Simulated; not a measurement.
Start of a relaxation of fcc Pb (1 1 1) on zinc-blende AlAs (1 1 1) (film strained to the substrate, started from cuts of the bulks and a machine-learned relaxation; slabs Al12As12 and Pb16, which can lie off the formulas), prepared with a machine-learned potential:

```
CELL_PARAMETERS angstrom
      7.01609     0.00000     0.00031
     -3.50805     6.07611    -0.00383
     -0.87592     0.82922    25.03658
ATOMIC_POSITIONS crystal
  Al 0.98522 0.11247 0.05460
  Al 0.67701 0.45228 0.05981
  Al 0.33372 0.75790 0.05401
  Al 0.01075 0.42834 0.19208
  Al 0.67706 0.76183 0.19168
  Al 0.34359 0.09770 0.17738
  Al 0.02229 0.74902 0.31728
  Al 0.67736 0.07581 0.31745
  Al 0.34983 0.41085 0.31737
  Al 0.02830 0.06253 0.44748
  Al 0.69232 0.39267 0.44702
  Al 0.36221 0.72953 0.45053
  As 0.00516 0.44034 0.09224
  As 0.67074 0.77503 0.09171
  As 0.33002 0.10051 0.07763
  As 0.02141 0.76775 0.21769
  As 0.66876 0.09107 0.21791
  As 0.34553 0.41589 0.21798
  As 0.01561 0.07352 0.34939
  As 0.68780 0.40920 0.34901
  As 0.35139 0.73753 0.35134
  As 0.02861 0.38999 0.48637
  As 0.70001 0.72238 0.48505
  As 0.36225 0.06085 0.48628
  Pb 0.75116 0.11012 0.57710
  Pb 0.27453 0.11244 0.59526
  Pb 0.75333 0.63110 0.59590
  Pb 0.22695 0.58408 0.59448
  Pb 0.42881 0.42986 0.71510
  Pb 0.92705 0.42763 0.71269
  Pb 0.42988 0.92756 0.71245
  Pb 0.93160 0.93126 0.71465
  Pb 0.09932 0.74370 0.83192
  Pb 0.60436 0.74922 0.83460
  Pb 0.10332 0.24895 0.83449
  Pb 0.60371 0.24513 0.83253
  Pb 0.79717 0.08308 0.95158
  Pb 0.26720 0.05568 0.95113
  Pb 0.76467 0.55675 0.95055
  Pb 0.29027 0.58866 0.95126
```

Computed with PBE (plane waves to 420 eV, PAW). Scalar-relativistic, without spin–orbit coupling; the runs are not spin-polarised. Its k-point mesh 4×4×1, Fermi–Dirac width 0.05 eV.

Held fixed: cell quantities a, b, gamma; free forces relaxed under 0.04 eV/Å.

What does it relax into, and how much energy is released?

The energy falls by 0.623 eV, and the end has space group P1.

```
CELL_PARAMETERS angstrom
      7.01606     0.00013     0.01906
     -3.50793     6.07551    -0.09027
     -0.80901     0.51170    25.28018
ATOMIC_POSITIONS crystal
  Al 0.98563 0.08634 0.05455
  Al 0.65931 0.42209 0.05551
  Al 0.32252 0.75034 0.05506
  Al 0.00177 0.41618 0.18839
  Al 0.66825 0.74914 0.18811
  Al 0.33449 0.08287 0.18774
  Al 0.01443 0.74652 0.31895
  Al 0.67902 0.07833 0.31847
  Al 0.34726 0.41231 0.31892
  Al 0.02642 0.07725 0.44923
  Al 0.69424 0.41214 0.44931
  Al 0.35563 0.73814 0.45038
  As 0.99305 0.41865 0.09013
  As 0.65912 0.75181 0.08978
  As 0.32525 0.08543 0.08825
  As 0.00497 0.74905 0.22050
  As 0.67023 0.08140 0.22013
  As 0.33809 0.41500 0.22052
  As 0.01528 0.07878 0.35084
  As 0.68418 0.41117 0.35090
  As 0.35013 0.74443 0.35166
  As 0.02656 0.40611 0.48561
  As 0.69687 0.74229 0.48311
  As 0.36193 0.07591 0.48144
  Pb 0.76531 0.10926 0.59761
  Pb 0.28065 0.09964 0.59234
  Pb 0.75552 0.62701 0.59307
  Pb 0.24003 0.58568 0.59458
  Pb 0.44147 0.42987 0.71506
  Pb 0.94370 0.42728 0.71049
  Pb 0.42974 0.93357 0.71296
  Pb 0.92729 0.92895 0.71382
  Pb 0.12753 0.75924 0.83260
  Pb 0.60862 0.76045 0.82797
  Pb 0.09765 0.24052 0.83077
  Pb 0.61484 0.27379 0.83064
  Pb 0.80882 0.08605 0.94575
  Pb 0.28205 0.08243 0.95066
  Pb 0.77025 0.55950 0.94443
  Pb 0.29218 0.60533 0.94474
```
